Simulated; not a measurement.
# One N2 on a Na slab with (110) faces (20 atoms a cell, 5 planes), at the in-plane lattice given, started with N 2.2 Å from Na, as 2 N

Method: PBE (plane waves to 420 eV, PAW).

Model: 22-atom slab, 4x5x1 mesh, Fermi-Dirac 0.1 eV, dipole correction, 8 atoms held, the rest relaxed; no symmetry held; no spin, no spin-orbit, no U, no dispersion correction.

End structure:

```xyz
22
Lattice="8.5800 0.0000 0.0000 4.2900 6.0670 0.0000 0.0000 0.0000 33.0000" Properties=species:S:1:pos:R:3 pbc="T T T"
Na     0.0000     0.0000     8.0000
Na     4.2900     0.0000     8.0000
Na     2.1450     3.0335     8.0000
Na     6.4350     3.0335     8.0000
Na     8.5800     3.0335    11.0335
Na     4.2900     3.0335    11.0335
Na     6.4350     0.0000    11.0335
Na     2.1450     0.0000    11.0335
Na     0.0034    -0.0019    13.9454
Na     4.2865    -0.0020    13.9446
Na     2.1450     3.0334    13.9486
Na     6.4349     3.0297    13.9553
Na     8.5894     3.0277    16.8759
Na     4.2805     3.0290    16.8762
Na     6.4338     0.0003    16.8533
Na     2.1460    -0.0106    16.8647
Na    -0.0114    -0.0123    19.7162
Na     4.3008    -0.0119    19.7193
Na     2.1446     3.0124    19.7585
Na     6.4353     3.0263    19.7338
N      6.3957     5.6127    24.4073
N      2.1865     0.5305    23.9170
```

The adsorption energy against N2(g) comes out as -0.013 eV and the work function of the top face is 2.84 eV. The change of the work function comes out as 0.041 eV and the shift of the top vacuum level against the same slab when clean comes out as 0.042 eV. The two N atoms rejoin into an N2 molecule, which drifts off the surface. The energy released by relaxation, mostly from forming that N-N bond, comes out as 9.24 eV and the height of the upper N atom over the top host atoms comes out as 8.835 bohr. The nearest host atoms of the upper N atom (the other N lies closer to the slab) is Na at 5.17 Å, Na at 5.20 Å, Na at 5.34 Å and the host atoms bonded to the adsorbate at the end is none within bonding distance. The largest move of a host atom from the start is 0.42 Å, the note comes out as the adsorbate left its starting site by 1.1 Å and the cost comes out as roughly 90 core-minutes.

A negative energy means that adsorption releases energy.
